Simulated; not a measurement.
Adsorption energy and surface dipole of Cl on the 1x1 (101) (indexed on the two-atom tetragonal cell) surface of TiAl (cut with top plane Al + Ti), one in a 2x1 cell, started at the site 'hollow Al-Ti-Ti over Al at depth 4.7 Å', worked from the runs' numbers; total energies count from the potentials' own zero.

Level of theory: RPBE, at the PBE geometry (plane waves to 420 eV, PAW).

Model: 17-atom slab, 7.1 Å thick at the start under the adsorbate (thin: gaps and levels are the slab's own), 5x6x1 mesh, Fermi-Dirac 0.1 eV, dipole correction, single point; on the structure that PBE left under its start's symmetry; no spin, no spin-orbit, no U, no dispersion correction. At the end it is bonded to Al + 2 Ti. In PBE it is, or lies within 0.03 eV of, the lowest of the starts that converged; the order may differ at this level.

| quantity | value |
|---|---|
| slab with the adsorbate | -25442.763 eV |
| clean slab, same cell and mesh | -24356.667 eV |
| reference, ½ Cl2(g) | -1083.309 eV |
| area of the cell | 27.99 Å² |
| change of the step from the bottom to the top vacuum level | 0.114 eV |

Q: What is the adsorption energy against this reference?

A: E(slab + adsorbate) − E(slab) − E(reference) = -2.79 eV, so in this state the adsorbate is more stable than in the reference, at a coverage of 3.57 a nm².

Q: What dipole does adsorption add to the slab along the outward normal (Helmholtz relation, ε₀ = 0.005526 e/(V·Å))?

A: p = −ε₀·A·ΔV = -0.018 e·Å = -0.08 D; its negative end points to the vacuum, which raises the vacuum level.
